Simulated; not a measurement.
Step 1 of the relaxation of Si vacancy + Si vacancy + Bi interstitial in silicon, charge +1: positions (Å) and forces (eV/Å). All values below come from PBE, PAW (plane waves to 420 eV). 2×2×2 shifted k-points, no spin polarisation. The relaxation began from the geometry relaxed at the charge before, with small random moves.

```
63
Lattice="10.9400 0.0000 0.0000 0.0000 10.9400 0.0000 0.0000 0.0000 10.9400" Properties=species:S:1:pos:R:3:forces:R:3 pbc="T T T"
Si     0.0213     2.7334     2.7242   -0.6783   -0.2188   -0.2119
Si     1.3476     4.0793     4.0774    0.6218    0.1751    0.0663
Si     2.7125    -0.0204     2.7373    0.0397   -0.2211   -0.2369
Si     2.6789     2.7038    -0.0009    0.3074   -0.0033   -0.3044
Si     4.0775     1.3501     4.0779    0.0269    0.4586   -0.0198
Si     4.0841     4.0780     1.3475   -0.1623   -0.0762    0.3223
Si     0.0033     0.0046     5.4651   -0.0115    0.0232   -0.0606
Si    -0.0022     2.7381     8.2080   -0.0135   -0.0773   -0.0059
Si     1.3684     1.3678     6.8331   -0.0398   -0.0268    0.0982
Si     1.3731     4.0941     9.5699   -0.1413    0.1072   -0.0163
Si     2.7335    -0.0034     8.2094   -0.1275   -0.0044    0.0743
Si     2.7238     2.7306     5.4567    0.0485   -0.0043    0.0164
Si     4.0983     1.3784     9.5635   -0.0961   -0.1295    0.1765
Si     4.0935     4.1023     6.8319    0.0019   -0.0230   -0.0198
Si     0.0024     5.4611    -0.0003   -0.0107    0.1181   -0.0473
Si    -0.0095     8.2125     2.7359    0.1875    0.0098   -0.0326
Si     1.3636     6.8448     1.3660    0.0196   -0.0132   -0.0624
Si     1.3751     9.5705     4.0971   -0.2459   -0.0449    0.1123
Si     2.7320     5.4647     2.7225   -0.0784   -0.0715   -0.0133
Si     2.7410     8.2137    -0.0091   -0.0215   -0.1334    0.2390
Si     4.0920     6.8311     4.0925    0.1260    0.0547    0.0046
Si     4.0961     9.5782     1.3715    0.0054    0.0078   -0.0736
Si     0.0058     5.4652     5.4553   -0.1572    0.0012    0.0731
Si     0.0114     8.2261     8.2206   -0.3768   -0.0303   -0.0113
Si     1.3633     6.8391     6.8377    0.1198    0.0761   -0.0467
Si     1.3647     9.5642     9.6064    0.3798    0.3613   -0.1561
Si     2.7272     5.4797     8.1979    0.1743   -0.0553    0.0773
Si     2.7359     8.2041     5.4669    0.0923   -0.0383    0.0598
Si     4.1083     6.8384     9.5707   -0.0132   -0.0282   -0.1331
Si     4.1034     9.5805     6.8259    0.0401   -0.1490    0.0646
Si     5.4646     0.0027     0.0031    0.0342    0.0831   -0.0658
Si     5.4654     2.7317     2.7248   -0.0571   -0.0557    0.0177
Si     6.8450     1.3724     1.3652   -0.0467   -0.0738   -0.0443
Si     6.8344     4.0987     4.0972    0.0018    0.0364    0.0014
Si     8.2068    -0.0093     2.7303   -0.0222    0.3301    0.1122
Si     8.2061     2.7382    -0.0127   -0.0903    0.1537    0.3103
Si     9.5750     1.3811     4.0919    0.0575   -0.1438   -0.0167
Si     9.5755     4.1025     1.3721    0.0085   -0.0493   -0.0587
Si     5.4690     0.0076     5.4564   -0.0861   -0.1569    0.0452
Si     5.4711     2.7306     8.1948    0.0199    0.1801    0.0098
Si     6.8384     1.3610     6.8328    0.0546    0.1473    0.0861
Si     6.8327     4.1103     9.5695   -0.0341   -0.0729   -0.1389
Si     8.2330     0.0184     8.2237   -0.0155   -0.3040    0.0431
Si     8.2004     2.7291     5.4719    0.0307    0.1578   -0.0286
Si     9.5742     1.3896     9.6135    0.2646    0.1935   -0.2741
Si     9.5729     4.1092     6.8252   -0.1061   -0.0364    0.0790
Si     5.4634     5.4615     0.0000   -0.0295    0.0275   -0.1707
Si     5.4785     8.2069     2.7278   -0.0835   -0.0796    0.0981
Si     6.8411     6.8406     1.3504   -0.0018    0.0471    0.2230
Si     6.8296     9.5802     4.1012    0.0924   -0.1981    0.0165
Si     8.2014     5.4822     2.7305    0.0121   -0.0581    0.0986
Si     8.2229     8.2308     0.0105    0.1937    0.1303   -0.2812
Si     9.5801     6.8359     4.1039   -0.1828    0.0191   -0.0217
Si     9.6017     9.6195     1.3931   -0.0741   -0.2877    0.0156
Si     5.4699     5.4721     5.4706   -0.0197    0.0061   -0.0379
Si     5.4800     8.2120     8.2061   -0.0788    0.0664   -0.0169
Si     6.8383     6.8418     6.8396    0.0500   -0.0021   -0.0644
Si     6.8500     9.5846     9.5717   -0.0452    0.0237    0.0734
Si     8.2069     5.4754     8.2105    0.0374    0.0024   -0.0720
Si     8.2175     8.2150     5.4712   -0.1046   -0.0265   -0.0032
Si     9.5762     6.8476     9.5713    0.0510   -0.0189    0.1165
Si     9.5799     9.5842     6.8399    0.0674    0.0280    0.0490
Bi     0.6691     0.7093     0.7009    0.0850   -0.1131   -0.0328
```

The cell's energy here lies 0.15 eV above the relaxed end, reached after 4 steps.
